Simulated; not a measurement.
## PtS2: stress against strain

PtS2 (1T layered, P-3m1, 16.029 Å³/atom at rest, c along z) under a strain ε along c (axis z), the other axes held. PBEsol-D3(BJ) in a plane-wave DFT program (PAW, default set), 420 eV, 19×19×13 Γ-centred mesh, Fermi-Dirac smearing 0.10 eV; ions are relaxed within the symmetry of each cell. Stress is positive for a compressed cell.

Here s stands for strain and y for stress zz.

| strain (%) | stress zz (GPa) |
|---|---|
| -3.00 | ? |
| -1.50 | 1.41 |
| -1.00 | 0.90 |
| -0.50 | 0.43 |
| 0.00 | -0.01 |
| 0.50 | -0.41 |
| 1.00 | -0.79 |
| 1.50 | -1.14 |

Fit y of the 7 rows that show it with a straight line. Means: s 0, y 0.056. About the means, the sum of products is -5.9350 and the sum of squares of s is 7.0000; the slope is their ratio. Least squares gives y = 0.056 - 0.8479·s. Residuals (row less fit): 0.082, -0.004, -0.050, -0.066, -0.042, 0.002, 0.076; standard error 0.065 (degrees of freedom: 5). The slope gives the elastic constant C33 = 85 ± 2 GPa. It belongs to this level's own cell, whose c of 4.38 Å at rest is far shorter than the measured one: the layers are bound too closely, so real PtS2 is much softer along c.

Estimate the missing y (s = -3.00); what did the run itself give?

y = 0.056 - 0.8479 × (-3.0) = 2.600 GPa. The calculation gives 3.12 GPa, 0.520 GPa above the prediction (12.2 % of the range of y in the table). The row lies outside the fitted rows, so this is an extrapolation. From the scatter of the fitted rows alone, a prediction at this place has a standard error of 0.101 GPa, so the miss is 5.1 times that.

One order more, fitted to all 13 runs of the series, follows each within 0.01, so the miss is the next term of a smooth law. This level leaves no gap over 0.05 eV at strain -3.00, -1.50, -1.00, -0.50, 0.00, 0.50, 1.00, 1.50, where the mesh may be coarse; real PtS2, with its layers further apart, is a semiconductor. Rows are the converged runs of the series near zero and its far end; series whose fitted rows scatter by over a few per cent of the range, as at a crossing or softening among them, aren't shown in this form. Most that stay on the fit to the last digits aren't either.
